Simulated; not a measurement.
Cl on the 1x1 (110) surface of NiAl (cut with top plane Al + Ni), one in a 1x1 cell, energies for each (11.8 Å²). Energies are against ½ Cl2(g), without zero-point or thermal terms; each row is named by its start.

Host crystal: NiAl, a metal or without a clear band gap (PBE).

All values below come from PBE (plane waves to 420 eV, PAW).

Model: 9-atom slab, 6.3 Å thick at the start under the adsorbate (thin: gaps and levels are the slab's own), 10x8x1 mesh, Fermi-Dirac 0.1 eV, dipole correction, 4 atoms held, the rest relaxed; each run with such symmetry as its start has; no spin (magnetic order not tried), no spin-orbit, no U, no dispersion correction.

A negative adsorption energy means that the adsorbate is more stable on the surface than in its reference. Heights count from the host atoms within 0.3 Å of the top one.

```json
[
 {"starting site": "top Al", "E_ads (eV)": "-1.21", "height (Å)": "2.16", "nearest host atom (Å)": "Al 2.16", "bonded to": "Al", "Δ work function (eV)": "1.38", "lateral drift (Å)": "0.0"},
 {"starting site": "top Ni", "E_ads (eV)": "-0.99", "height (Å)": "2.15", "nearest host atom (Å)": "Ni 2.20", "bonded to": "Ni", "Δ work function (eV)": "1.20", "lateral drift (Å)": "0.0"},
 {"starting site": "hollow Al-Al-Ni", "E_ads (eV)": "-1.54", "height (Å)": "1.89", "nearest host atom (Å)": "Ni 2.35", "bonded to": "2 Al + Ni", "Δ work function (eV)": "-0.01", "lateral drift (Å)": "0.4"},
 {"starting site": "hollow Al-Ni-Ni", "E_ads (eV)": "-1.40", "height (Å)": "1.92", "nearest host atom (Å)": "Al 2.24", "bonded to": "Al + 2 Ni", "Δ work function (eV)": "0.26", "lateral drift (Å)": "0.4"}
]
```
